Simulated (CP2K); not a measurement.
Worked example: self-consistent single point of MgSe (F-43m, 2 atoms in the cell) in CP2K.

Computed with CP2K with LDA (Pade form), GPW, TZVP-MOLOPT-SR-GTH basis, GTH-PADE potentials (GTH_POTENTIALS).

```
CELL_PARAMETERS angstrom
      4.19870     0.00000     0.00000
      2.09935     3.63618     0.00000
      2.09935     1.21206     3.42822
ATOMIC_POSITIONS crystal
  Mg 0.00000 0.00000 0.00000
  Se 0.25000 0.25000 0.25000
```

Reference input (self-consistent single point, DFT PBEsol, GPW, TZVP-MOLOPT-SR-GTH basis, GTH-PBE potentials (GTH_POTENTIALS)): CUTOFF = 400 Ry; REL_CUTOFF = 60 Ry; KPOINTS/SCHEME = MONKHORST-PACK 7 7 7; XC_FUNCTIONAL = PBE:PBESOL; Mg/BASIS_SET = TZVP-MOLOPT-SR-GTH-q2; Mg/POTENTIAL = GTH-PBE-q2; Se/BASIS_SET = TZVP-MOLOPT-SR-GTH-q6; Se/POTENTIAL = GTH-PBE-q6; METHOD = GPW; EPS_DEFAULT = 1e-11; NGRIDS = 5; SCF_GUESS = ATOMIC. This run's input differs from it in these lines:

```diff
@@ -39,6 +39,3 @@
     &XC
-      &XC_FUNCTIONAL
-        &PBE
-          PARAMETRIZATION PBESOL
-        &END PBE
+      &XC_FUNCTIONAL PADE
       &END XC_FUNCTIONAL
@@ -74,3 +71,3 @@
       BASIS_SET TZVP-MOLOPT-SR-GTH-q2
-      POTENTIAL GTH-PBE-q2
+      POTENTIAL GTH-PADE-q2
     &END KIND
@@ -78,3 +75,3 @@
       BASIS_SET TZVP-MOLOPT-SR-GTH-q6
-      POTENTIAL GTH-PBE-q6
+      POTENTIAL GTH-PADE-q6
     &END KIND
```

Output, abridged:

```
 SCF WAVEFUNCTION OPTIMIZATION

  Step     Update method      Time    Convergence         Total energy    Change
     1 NoMix/Diag. 0.40E+00      -     1.25467451       -10.4861540713 -1.05E+01
     2 Broy./Diag. 0.40E+00      -     0.03623526       -10.2090248487  2.77E-01
     3 Broy./Diag. 0.40E+00      -     0.10848229       -10.3217337814 -1.13E-01
     4 Broy./Diag. 0.40E+00      -     0.00601247       -10.5022350710 -1.81E-01
     5 Broy./Diag. 0.40E+00      -     0.00277651       -10.4831654561  1.91E-02
     6 Broy./Diag. 0.40E+00      -     0.00201783       -10.4669984213  1.62E-02
   [... 2 lines left out ...]
     9 Broy./Diag. 0.40E+00      -     0.00003719       -10.4674504905 -2.63E-04
    10 Broy./Diag. 0.40E+00      -     0.00002297       -10.4675503074 -9.98E-05
    11 Broy./Diag. 0.40E+00      -     0.00000460       -10.4674686538  8.17E-05
    12 Broy./Diag. 0.40E+00      -     0.00000063       -10.4674495927  1.91E-05
  *** SCF run converged in    12 steps ***

  Overlap energy of the core charge distribution:               0.00000004284464
  Self energy of the core charge distribution:                -21.64371641828560
  Core Hamiltonian energy:                                      4.92320602911981
  Hartree energy:                                               8.77682080348784
  Exchange-correlation energy:                                 -2.52376004984005

  Total energy:                                               -10.46744959267336

                     Mulliken Population Analysis

 #  Atom  Element  Kind  Atomic population                           Net charge
       1     Mg       1          1.068723                              0.931277
       2     Se       2          6.931277                             -0.931277
   [... lines left out ...]

 STRESS| Analytical stress tensor [bar]
 STRESS|                        x                   y                   z
 STRESS|      x       -7.73015070109E+03  -3.07268557028E-02  -2.17271392775E-02
 STRESS|      y       -3.07268557028E-02  -7.73010849988E+03   2.79612224396E-03
 STRESS|      z       -2.17271392775E-02   2.79612224396E-03  -7.73012780217E+03
 STRESS| 1/3 Trace                                            -7.73012900105E+03
```

The run converged in 12 iterations. Against the reference run the pressure goes from 2.27 to -0.77 GPa and the gap on the mesh goes from 2.378 to 2.322 eV.

The starting cell comes from a database of computed structures (which also holds hypothetical and non-ambient phases and stackings), without a prior relaxation at this level. Values carry the incompleteness of an atom-centred basis.
